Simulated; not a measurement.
Surface dipole of H on the unreconstructed (0001) surface of hcp Ti against coverage, at the site 'hollow Ti-Ti-Ti over Ti at depth 2.2 Å', the lowest in the largest cell among the sites where it stayed whole and in place in three cells or more (slabs this thin don't tell apart sites within some 0.05 eV). Each cell holds one H; the change of the work function counts from the clean slab in the same cell, the adsorption energy from ½ H2(g) (no zero-point or thermal terms).

These are PBE (plane waves to 420 eV, PAW) values and carry that method's errors.

Slabs of 4 planes (6.8 Å), the lower half held, dipole-corrected, Fermi-Dirac smearing 0.1 eV, no spin-orbit coupling.

```tsv
area an adsorbate A (Å²)	k-mesh	Δφ (eV)	E_ads (eV)	height (Å)	moment of the cell (μB)
29.9	6x6	-0.09	-1.09	1.09	no spin
15.0	6x12	-0.10	-1.12	1.07	no spin
7.5	12x12	0.21	-1.15	1.00	no spin
```

Task: Work out the dipole that each adsorbate adds along the outward normal, from the Helmholtz relation, and say how it changes with coverage.

Result: A sheet of dipoles p at n = 1/A per area shifts the vacuum level, Δφ = −e n p/ε₀, so p = −ε₀ A Δφ/e with ε₀ = 0.005526 e/(V·Å) and 1 e·Å = 4.803 D. A = 29.9 Å²: p = 0.015 e·Å = 0.07 D. A = 15.0 Å²: p = 0.008 e·Å = 0.04 D. A = 7.5 Å²: p = -0.009 e·Å = -0.04 D. The dipole points out of the surface at the lowest coverage (positive end outward, lowering the work function) and changes sign, first at A = 7.5 Å².

Topping's model of dipoles that weaken each other is not fitted: it wants three cells n × n with a clear dipole that keeps its sign and shrinks with coverage.

Binding. From the thinnest to the densest layer E_ads moves by -0.06 eV: binding is stronger in the densest layer. The k-meshes are equally dense in all three cells, but the slabs are thin, which leaves some hundredths of an eV open.
